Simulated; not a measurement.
Subject: the energy of the reaction as written. Reaction: cell A → 4 H4C5 (Pc). Negative: the products are lower in energy.

Cell A: crystalline azulene (C10H8), two whole molecules in the cell (C20H16), packed in another order than in the host H4C5 (Pc) but held in the host's lattice, with no vacancies or interstitials; the host is a structure built by hand that this text hasn't matched to a measured one; spin state with PBE: run without spin, k-point mesh 3×4×3.
```
CELL_PARAMETERS angstrom
      7.78500     0.00000     0.04166
      0.00000     5.85597     0.00000
     -1.50944     0.00000     7.57529
ATOMIC_POSITIONS crystal
  C  0.61094 0.65943 0.18518
  C  0.57824 0.83863 0.29394
  C  0.63901 0.86666 0.47497
  C  0.74508 0.72211 0.59239
  C  0.79942 0.76008 0.77479
  C  0.90391 0.57465 0.84728
  C  0.91833 0.41608 0.71385
  C  0.82193 0.49859 0.55292
  C  0.80430 0.38991 0.39020
  C  0.71054 0.46135 0.22666
  H  0.55047 0.67758 0.04609
  H  0.49352 0.97488 0.23009
  H  0.59715 0.02245 0.53266
  H  0.76434 0.90854 0.84502
  H  0.96416 0.55624 0.98562
  H  0.99121 0.25680 0.72920
  H  0.87308 0.22718 0.39047
  H  0.71767 0.34771 0.11623
  C  0.38906 0.15943 0.81482
  C  0.42176 0.33863 0.70606
  C  0.36099 0.36666 0.52503
  C  0.25492 0.22211 0.40761
  C  0.20058 0.26008 0.22521
  C  0.09609 0.07465 0.15272
  C  0.08167 0.91608 0.28615
  C  0.17807 0.99859 0.44708
  C  0.19570 0.88991 0.60980
  C  0.28946 0.96135 0.77334
  H  0.44953 0.17758 0.95391
  H  0.50648 0.47488 0.76991
  H  0.40285 0.52245 0.46734
  H  0.23566 0.40854 0.15498
  H  0.03584 0.05624 0.01438
  H  0.00879 0.75680 0.27080
  H  0.12692 0.72718 0.60953
  H  0.28233 0.84771 0.88377
```

Reference: H4C5 (Pc), azulene too, with 36 atoms in the cell, the relaxed perfect crystal repeated, atoms not moved again; this is a structure built by hand that this text hasn't matched to a measured one, k-point mesh 3×4×3 on the run's own vectors.

Plane-wave PAW calculations with the program, its default PAW set, cutoff 420 eV, 500 eV for r2SCAN. The structures are at rest with PBE+D3(BJ), within the held lattices; other levels are single points on them. HSE06 runs on coarser k-point meshes, mended by the PBE difference between the two meshes. Neutral cells; Fermi-Dirac smearing of at most 0.05 eV in the solids, energies taken to zero width. The lattices are those relaxed with PBE+D3(BJ), so at other levels the solids can be strained, which adds to the spread. Larger cells are relaxed from a start prepared with the learned potential CHGNet, on a coarser mesh till forces fall under 0.03 eV/Å, which some starts already meet. A dispersion term (D3(BJ), or D4 for r2SCAN) was computed beside these levels and is taken off wherever the name lacks it. Nuclei at rest; no vibrational terms. Cells are local rest points, mostly with their start's symmetry. No correction for cell size. Cell A has symmetry P2₁ within 0.02 Å and got no random move, so less symmetric positions, which may lie lower, weren't tried.

Question: What is the computed value (PBE+D3(BJ))?

Answer: 0.04 eV, for cell A → 4 H4C5 (Pc).

Question: List the value at the remaining levels and say how far they part.

Answer: 
| Method | value (eV) | less PBE+D3(BJ) |
|---|---|---|
| PBE | 0.04 | 0.00 |
| r2SCAN | 0.05 | 0.01 |
| r2SCAN+D4 | 0.05 | 0.01 |
| HSE06 | 0.05 | 0.01 |

The levels shown span only 0.01 eV, too little to tell them apart.
